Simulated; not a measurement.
Unnamed-code run on PtSe2 (P3m1, 3 atoms in the cell): self-consistent single point.

Computed with PBE, PAW files (plane waves; the unnamed code).

The change in words: lattice scaled by 0.98. Reference geometry:
```yaml
crystal:
  lattice:
    - [1.85940, -3.22058, 0.00000]
    - [1.85940, 3.22058, 0.00000]
    - [0.00000, 0.00000, 5.06476]
  atoms:
    - { symbol: Pt, position: [0.00000, 0.00000, 0.00987] }
    - { symbol: Se, position: [0.33333, 0.66667, 0.25500] }
    - { symbol: Se, position: [0.66667, 0.33333, 0.74500] }
```

Reference input (self-consistent single point, DFT, PBE, plane waves, PAW files): basis.ecutwfc = 30.9 Ry; kpoints.mp_grid.grid = 8 8 5; hamiltonian.xc = pbe; hamiltonian.pseudopotentials = {kind: paw} (the program's default PAW files); scf.occupations.method = fermi_dirac; scf.occupations.width = 0.0007 Ry. This run's input differs from it in these lines:

```diff
@@ -2,5 +2,5 @@
   lattice:
-    - [1.859405, -3.220584, 0.000000]
-    - [1.859405, 3.220584, 0.000000]
-    - [0.000000, 0.000000, 5.064760]
+    - [1.822217, -3.156172, 0.000000]
+    - [1.822217, 3.156172, 0.000000]
+    - [0.000000, 0.000000, 4.963465]
   atoms:
```

Output (repeated stretches shortened):

```
SCF iter   1: F=—  HF=-23463.869872 eV  |F-HF|=—  |Δ(HF+E_count)|=         —  Δρ=5.26e-2  dr2=7.84e-1  ethr=3.10e-3  ⟨swp⟩=5.7  Hψ=4688  notcnv=0
all-band conjugate gradients solve this SCF's bands
preconditioner: auto → Resta (q_TF=auto, 2.669 Å⁻¹)
SCF iter   2: F=—  HF=-23463.751760 eV  |F-HF|=—  |Δ(HF+E_count)|=   1.18e-1  Δρ=2.75e-2  dr2=2.05e-1  ethr=1.57e-3  ⟨swp⟩=2.0  Hψ=1685  notcnv=0  defer=33
   [... lines left out ...]
SCF iter   8: F=—  HF=-23463.720817 eV  |F-HF|=—  |Δ(HF+E_count)|=   3.33e-7  Δρ=2.35e-5  dr2=5.94e-7  ethr=6.77e-9  ⟨swp⟩=2.0  Hψ=1806  notcnv=0  defer=33
SCF iter   9: F=-23463.720817 eV  HF=-23463.720817 eV  |F-HF|=1.38e-8  |Δ(HF+E_count)|=   2.15e-7  Δρ=7.11e-6  dr2=5.39e-8  ethr=2.00e-10  ⟨swp⟩=7.3  Hψ=5717  notcnv=0
the last iteration of the SCF fills more bands at one k-point than at another …
SCF 1 converged in 9 iterations: F = -23463.720817 eV  dr2 = 5.39e-8
Free energy (F): -23463.720817 eV
Internal energy: -23463.720546 eV  (E = F + TS)
E sigma→0 (E₀):  -23463.720682 eV
Entropy (-TS):   -0.000271 eV (-0.090 meV/atom)
Fermi energy:    14.373731 eV
--- Forces (eV/Å), atoms counted from 1 ---
  atom   1  Pt    -0.00000000     0.00000000    -0.89396561
  atom   2  Se     0.00000000    -0.00000000     1.60917624
  atom   3  Se     0.00000000     0.00000000    -0.71522398
--- Stress (GPa, compression-positive) ---
       18.014507      -0.000000       0.000000
        0.000000      18.014507      -0.000000
        0.000000      -0.000000      11.913902
  P = ⅓ Tr σ = 15.9810 GPa (159.810 kbar)
  The stress holds the Pulay correction. Without it, at fixed plane waves, as pw.x and ABINIT print it: P = 15.9309 GPa
```

The run converged in 9 iterations. Against the reference run the free energy rises by 79.9 meV/atom, the pressure goes from 6.11 to 15.98 GPa and the largest force goes from 0.791 to 1.609 eV/Å.

The starting cell has typed, rounded lattice constants, without a prior relaxation at this level. Its lattice was rescaled by up to half a per cent. One atom was moved a little off its site on purpose. For this run, on top of that: lattice scaled by 0.98. Spin polarisation is off. With a pressure of about 16 GPa the cell is away from its equilibrium volume at this level. Forces in this geometry exceed 1 eV/Å. The unnamed code's pressure includes its estimate of the finite-basis (Pulay) stress.

Keys are those of the unnamed code.
